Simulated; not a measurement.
Worked example: self-consistent single point of Cu2HgGeSe4 (Fmm2, 8 atoms in the cell) in the unnamed code.

Method of the run: PBEsol, default PAW files made with PBE (plane waves; the unnamed code).

```xyz
8
Lattice="-2.9218 2.9218 5.5863 2.9218 -2.9218 5.5863 2.9218 2.9218 -5.5863" Properties=species:S:1:pos:R:3 pbc="T T T"
Cu     0.0000     2.9218     2.7931
Cu     2.9218     0.0000     2.7931
Ge     0.0000     0.0000     5.6363
Hg     0.0000     0.0000     0.0000
Se     1.5795     1.5795     1.5361
Se    -1.3423     1.3423     4.0502
Se     1.3423     1.3423     7.1224
Se     1.3423    -1.3423     4.0502
```

Reference input (self-consistent single point, DFT, PBEsol, plane waves, default PAW files made with PBE): basis.ecutwfc = 420 eV; kpoints.mp_grid.grid = 4 4 4; hamiltonian.xc = pbesol; hamiltonian.pseudopotentials = {kind: paw} (the program's default PAW files); scf.occupations.method = gaussian; scf.occupations.width = 0.1 eV. This run's input differs from it in these lines:

Unnamed-code input:
```diff
@@ -17,3 +17,3 @@
 kpoints:
-  mp_grid: { grid: [4, 4, 4] }
+  mp_grid: { grid: [7, 7, 7] }
 hamiltonian:
@@ -22,3 +22,3 @@
 scf:
-  occupations: { method: gaussian, width: 0.1 }
+  occupations: { method: fermi_dirac, width: 1.0 }
 output:
```

Output (repeated stretches shortened):

```
SCF iter   1: F=—  HF=-52803.281764 eV  |F-HF|=—  |Δ(HF+E_count)|=         —  Δρ=7.37e-2  dr2=1.01e1  ethr=1.77e-3  ⟨swp⟩=8.4  Hψ=34245  notcnv=0
all-band conjugate gradients solve this SCF's bands
preconditioner: auto → LDOS
SCF iter   2: F=—  HF=-52802.393499 eV  |F-HF|=—  |Δ(HF+E_count)|=   8.88e-1  Δρ=1.92e-2  dr2=3.17e-1  ethr=1.77e-3  ⟨swp⟩=2.0  Hψ=9931  notcnv=0
   [... lines left out ...]
SCF iter   5: F=—  HF=-52802.334107 eV  |F-HF|=—  |Δ(HF+E_count)|=   4.86e-3  Δρ=5.89e-4  dr2=5.33e-4  ethr=2.70e-6  ⟨swp⟩=2.6  Hψ=11670  notcnv=0
SCF iter   6: F=—  HF=-52802.334188 eV  |F-HF|=—  |Δ(HF+E_count)|=   8.14e-5  Δρ=2.31e-4  dr2=7.75e-5  ethr=3.92e-7  ⟨swp⟩=2.0  Hψ=7917  notcnv=0
SCF iter   7: F=—  HF=-52802.334188 eV  |F-HF|=—  |Δ(HF+E_count)|=   1.11e-7  Δρ=2.08e-5  dr2=6.75e-7  ethr=5.70e-8  ⟨swp⟩=1.0  Hψ=7616  notcnv=0
SCF iter   8: F=-52802.334188 eV  HF=-52802.334188 eV  |F-HF|=1.37e-8  |Δ(HF+E_count)|=   6.23e-8  Δρ=4.49e-6  dr2=4.79e-8  ethr=7.35e-11  ⟨swp⟩=7.9  Hψ=33021  notcnv=0
SCF 1 converged in 8 iterations: F = -52802.334188 eV  dr2 = 4.79e-8
Free energy (F): -52802.334188 eV
Internal energy: -52790.885384 eV  (E = F + TS)
E sigma→0 (E₀):  -52796.609786 eV
Entropy (-TS):   -11.448805 eV (-1431.101 meV/atom)
Fermi energy:    9.036719 eV
--- Forces (eV/Å), atoms counted from 1 ---
  atom   1  Cu    -0.00000000     0.00000000     0.02832645
  atom   2  Cu    -0.00000000     0.00000000     0.02832645
  atom   3  Ge     0.00000000    -0.00000000    -0.41032803
  atom   4  Hg     0.00000000     0.00000000    -0.04499726
  atom   5  Se    -0.40097305    -0.40097305     0.66073330
  atom   6  Se    -0.22492804     0.22492804    -0.46139652
  atom   7  Se     0.40097305     0.40097305     0.66073330
  atom   8  Se     0.22492804    -0.22492804    -0.46139652
--- Stress (GPa, compression-positive) ---
        3.119209       0.405974       0.000000
        0.405974       3.119209      -0.000000
        0.000000      -0.000000       3.708619
  P = ⅓ Tr σ = 3.3157 GPa (33.157 kbar)
  The stress holds the Pulay correction. Without it, at fixed plane waves, as pw.x and ABINIT print it: P = 3.2847 GPa
```

The run converged in 8 iterations. Against the reference run the free energy falls by 588 meV/atom, the pressure goes from -2.67 to 3.32 GPa and the largest force goes from 0.539 to 0.871 eV/Å.

The starting cell comes from a database of computed structures (which also holds hypothetical and non-ambient phases and stackings), without a prior relaxation at this level. Its lattice was rescaled by up to half a per cent. One atom was moved a little off its site on purpose. Spin-orbit coupling is off. Spin polarisation is off. The pressure of about 3 GPa does not show that the cell is compressed: it comes from the very wide Fermi-Dirac smearing (1.0 eV), which excites many electrons across the band edges, and the same cell is under tension in the reference run. The energies and forces here are likewise those of very hot electrons, not of the ground state. The unnamed code's pressure includes its estimate of the finite-basis (Pulay) stress. The run gives no clean gap (levels at the Fermi energy touch, overlap or are partly filled at this smearing), which alone does not show that the compound is a metal.

Cost on one core of a shared machine: roughly 3 min.
